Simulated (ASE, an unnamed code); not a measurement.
A thermal frame of Li3OCl (antiperovskite; a metastable compound), cell Li24Cl8O8, started from the crystal [in the CHGNet run: it stayed crystalline; mean temperature 492 K (target 500 K); density 1.89 g/cm³, volume +6 % from the start crystal's], from MD with the machine-learned potential CHGNet 0.3.0 in ASE at 500 K. These are PBE (plane waves, PAW; the unnamed code) values and carry that method's errors.

```json
{
  "plane_wave_cutoff": "420 eV",
  "k-points": "Γ only",
  "Fermi-Dirac width": "0.043 eV",
  "spin": "not polarised; no spin-orbit coupling"
}
```

A check of the k-sampling: on the last frame of the same run a denser mesh moved the PBE forces by 0.027 eV/Å rms, the static pressure by -0.60 GPa and the free energy by -21 meV/atom. CHGNet's forces on these frames are only 0.84 times the DFT ones, so the atoms are displaced more than DFT's own dynamics would at this temperature.

```
CELL_PARAMETERS angstrom
      7.97951     0.00000     0.00000
      0.00000     7.97951     0.00000
      0.00000     0.00000     7.97951
ATOMIC_POSITIONS crystal
  O  0.21579 0.23330 0.24774
  Cl 0.97399 0.96769 0.01101
  Li 0.20949 0.28978 0.96198
  Li 0.20922 0.96028 0.24438
  Li 0.98274 0.23604 0.25047
  O  0.20409 0.23771 0.72358
  Cl 0.96788 0.96108 0.50052
  Li 0.19011 0.17815 0.49905
  Li 0.25238 0.96766 0.76480
  Li 0.97262 0.20127 0.71662
  O  0.24675 0.71822 0.26547
  Cl 0.96182 0.49195 0.00330
  Li 0.19096 0.72928 0.97819
  Li 0.23132 0.47211 0.21626
  Li 0.97377 0.71465 0.25648
  O  0.19659 0.76170 0.74630
  Cl 0.91847 0.48023 0.48692
  Li 0.24750 0.74339 0.51348
  Li 0.25220 0.48920 0.71204
  Li 0.95776 0.72366 0.73819
  O  0.70972 0.22393 0.23166
  Cl 0.48231 0.95980 0.97132
  Li 0.69497 0.18147 0.00694
  Li 0.72910 0.96466 0.28395
  Li 0.45679 0.21768 0.24886
  O  0.73157 0.22443 0.77102
  Cl 0.45157 0.01673 0.47521
  Li 0.72822 0.23159 0.48686
  Li 0.73445 0.98894 0.74965
  Li 0.48859 0.21622 0.70907
  O  0.72892 0.73236 0.25792
  Cl 0.46183 0.46761 0.94766
  Li 0.69212 0.76569 0.99433
  Li 0.70224 0.51045 0.19224
  Li 0.46907 0.75670 0.28675
  O  0.72423 0.71566 0.78338
  Cl 0.45843 0.49478 0.49712
  Li 0.70781 0.70327 0.48462
  Li 0.74125 0.47569 0.77360
  Li 0.49521 0.71480 0.77747
```

Question: Give the forces on all atoms (eV/Å).

Answer: 
```
atom              Fx Fy Fz
----  --------------------
O1     0.085 -0.173 -0.224
Cl2      0.105 0.021 0.233
Li3   -0.213 -0.709 -0.016
Li4    -0.075 0.311 -0.362
Li5    -0.608 0.122 -0.500
O6      0.533 -0.233 0.447
Cl7    -0.375 0.410 -0.173
Li8     0.448 0.654 -0.371
Li9     -0.274 1.263 0.137
Li10    -0.143 0.408 0.610
O11    -1.036 0.482 -0.499
Cl12     0.662 0.015 0.252
Li13    -0.021 0.033 0.330
Li14     0.040 0.333 0.717
Li15   0.051 -0.104 -0.015
O16    0.811 -1.938 -0.414
Cl17    0.342 -0.214 0.221
Li18  -0.413 -0.136 -0.254
Li19  -0.447 -0.322 -0.029
Li20     0.168 0.062 0.179
O21    -0.135 -0.218 0.880
Cl22    -0.450 0.267 0.118
Li23    0.423 0.357 -0.179
Li24    0.281 0.583 -0.497
Li25     0.175 0.141 0.013
O26   -0.262 -0.480 -1.287
Cl27    0.446 -0.598 0.397
Li28   -0.035 0.503 -0.334
Li29    0.064 -0.476 0.233
Li30    -0.269 0.472 0.437
O31    -1.183 0.410 -0.481
Cl32    -0.401 0.057 0.518
Li33     0.787 0.037 1.027
Li34    0.305 -0.856 0.357
Li35   0.289 -0.340 -0.464
O36    -0.025 0.582 -1.726
Cl37     0.337 0.161 0.262
Li38    0.348 -0.510 0.595
Li39    0.018 -0.333 0.030
Li40  -0.353 -0.044 -0.168
```
